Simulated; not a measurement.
Subject: the energy of the reaction as written. Reaction: 6 cell B → cell A. Negative: the products are lower in energy.

Cell A: a slab of Bi2Se3 (R-3m) cut along (0001), 30 atoms, hexagonal cell of 4.14 Å (14.9 Å²), symmetry P-3m1, 54.4 Å thick under 16 Å of vacuum, in-plane vectors held at the crystal's; planes from bottom to top: Se | Bi | Se | Bi | Se × 2 | Bi | Se | Bi | … | Se × 2 | Bi | Se | Bi | Se × 2 | Bi | Se | Bi | Se, in six layers with no bond between them; all atoms within 0.5 Å of the crystal's sites, so no reconstruction; spin state with PBE: run without spin, k-point mesh 8×8×1.
```
CELL_PARAMETERS angstrom
      4.14395     0.00000     0.00000
     -2.07197     3.58876     0.00000
      0.00000     0.00000    70.11717
ATOMIC_POSITIONS crystal
  Bi 0.66667 0.33333 0.18902
  Bi 0.66667 0.33333 0.26957
  Bi 0.33333 0.66667 0.32441
  Bi 0.33333 0.66667 0.40492
  Bi 0.00000 0.00000 0.45975
  Bi 0.00000 0.00000 0.13409
  Se 0.00000 0.00000 0.29700
  Se 0.33333 0.66667 0.24714
  Se 0.00000 0.00000 0.21149
  Se 0.66667 0.33333 0.43234
  Se 0.00000 0.00000 0.38248
  Se 0.66667 0.33333 0.34685
  Se 0.33333 0.66667 0.16163
  Se 0.66667 0.33333 0.11173
  Se 0.33333 0.66667 0.48218
  Bi 0.66667 0.33333 0.59508
  Bi 0.66667 0.33333 0.67559
  Bi 0.33333 0.66667 0.73043
  Bi 0.33333 0.66667 0.81098
  Bi 0.00000 0.00000 0.86591
  Bi 0.00000 0.00000 0.54025
  Se 0.00000 0.00000 0.70300
  Se 0.33333 0.66667 0.65315
  Se 0.00000 0.00000 0.61752
  Se 0.66667 0.33333 0.83837
  Se 0.00000 0.00000 0.78851
  Se 0.66667 0.33333 0.75286
  Se 0.33333 0.66667 0.56766
  Se 0.66667 0.33333 0.51782
  Se 0.33333 0.66667 0.88827
```

Cell B: a slab of Bi2Se3 (R-3m) cut along (0001), 5 atoms, hexagonal cell of 4.14 Å (14.9 Å²), symmetry P-3m1, 7.0 Å thick under 16 Å of vacuum, in-plane vectors held at the crystal's; planes from bottom to top: Se | Bi | Se | Bi | Se; all atoms within 0.5 Å of the crystal's sites, so no reconstruction; spin state with PBE: run without spin, k-point mesh 8×8×1.
```xyz
5
Lattice="4.1439 0.0000 0.0000 -2.0720 3.5888 0.0000 0.0000 0.0000 22.6934" Properties=species:S:1:pos:R:3 pbc="T T T"
Bi     2.0720     1.1963    13.2764
Bi     0.0000     0.0000     9.4169
Se     0.0000     0.0000    14.8469
Se     0.0000     2.3925    11.3467
Se     2.0720     1.1963     7.8465
```

Computed with an electronic-structure code (plane waves, PAW), its PAW set soft_1, cutoff 420 eV, 500 eV for r2SCAN. The structures are at rest with PBE+D3(BJ), within the held lattices; other levels are single points on them. Neutral cells; Fermi-Dirac smearing of at most 0.05 eV in the solids, energies taken to zero width. The lattices are those relaxed with PBE+D3(BJ), so at other levels the solids can be strained, which adds to the spread. Larger cells are relaxed from a start prepared with the learned potential CHGNet till forces fall under 0.03 eV/Å, which some starts already meet. A dispersion term (D3(BJ), or D4 for r2SCAN) was computed beside these levels and is taken off wherever the name lacks it. No zero-point or thermal terms. The structures are the rest points that the relaxations reached, not proven lowest. The runs are scalar-relativistic, without spin-orbit coupling. Values are for these cell sizes.

Problem. Predict the value from PBE.

Solution. 0.27 eV, for 6 cell B → cell A.

Problem. List the value at the remaining levels and say how far they part.

Solution. 
```
Method      value (eV)  less PBE
----------  ----------  --------
PBE+D3(BJ)       -1.87     -2.14
r2SCAN           -0.06     -0.33
r2SCAN+D4        -1.01     -1.28
```

The levels span 2.14 eV, from PBE+D3(BJ) (-1.87) to PBE (0.27). They disagree on the sign.

The program is a first-principles code.
